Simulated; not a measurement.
```
CELL_PARAMETERS angstrom
      3.66429     0.00000     0.00000
     -1.83214     3.17337     0.00000
      0.00000     0.00000    26.68000
ATOMIC_POSITIONS crystal
  S  0.66667 0.33333 0.32755
  Sn 0.00000 0.00000 0.38320
  S  0.33333 0.66667 0.43892
  Se 0.33333 0.66667 0.57267
  Pt 0.00000 0.00000 0.62311
  Se 0.66667 0.33333 0.67366
```

Values marked by level come from PBE+D3(BJ) (plane waves to 420 eV, PAW); PBE (plane waves to 420 eV, PAW); r2SCAN (plane waves to 500 eV, PAW); PBE+D3(BJ) with spin-orbit coupling (plane waves to 420 eV, PAW); HSE06 (plane waves to 420 eV, PAW). Geometries and values that name no level are of the first. Values not marked SOC have no spin–orbit coupling. Its k-point mesh 9×9×1, Fermi–Dirac width 0.01 eV. HSE06 ran on meshes of its own (9×9×1); its edges and gaps are taken over the mesh and over extra points off it, mostly where PBE has its edges. A dipole correction is on.

Name the layers and their stacking, and give its binding, gap and band alignment.

PtSe2 (1×1) on SnS2 (1×1), started at antiparallel, no shift (SnS2 octahedral (1T); PtSe2 octahedral (1T); facing Se atop S, which symmetry holds and which is mostly a maximum against sliding; layers strained to one cell).
```
Quantity                                                                                                                                    Result
---------------------------------------------------------------------------------------------------  ---------------------------------------------
step of the vacuum level across the stack (top less bottom)                                                                               +0.01 eV
in-plane strain of PtSe2 against the same sheet relaxed alone                                                                               -1.1 %
interaction energy of the frozen layers                                                                                               -15.1 meV/Å²
interaction energy without the D3 term at this geometry                                                                                +2.8 meV/Å²
interaction energy at r2SCAN, without a dispersion term, at this geometry                                                              +0.8 meV/Å²
r2SCAN gap over the mesh and listed points off it                                                                                          0.61 eV
spacing and interaction energy when relaxed at plain PBE (a flat surface, so the spacing is loose)                           4.5 Å and -0.5 meV/Å²
PBE gap over the mesh and listed points off it                                                       0.34 eV, indirect (lowest direct gap 1.29 eV)
valence and conduction edges under the vacuum level of the lower face                                                             5.56 and 5.22 eV
HSE06 gap at the same geometry                                                                                                             0.95 eV
PBE+SOC gap at the same geometry                                                                                                           0.15 eV
valence and conduction offsets, upper less lower, from the shift of the potential inside the sheets                             +1.22 and +0.97 eV
pair of offsets from the separate layers' vacuum levels                                                                         +1.21 and +0.95 eV
alignment                                                                                                                      type II (staggered)
```
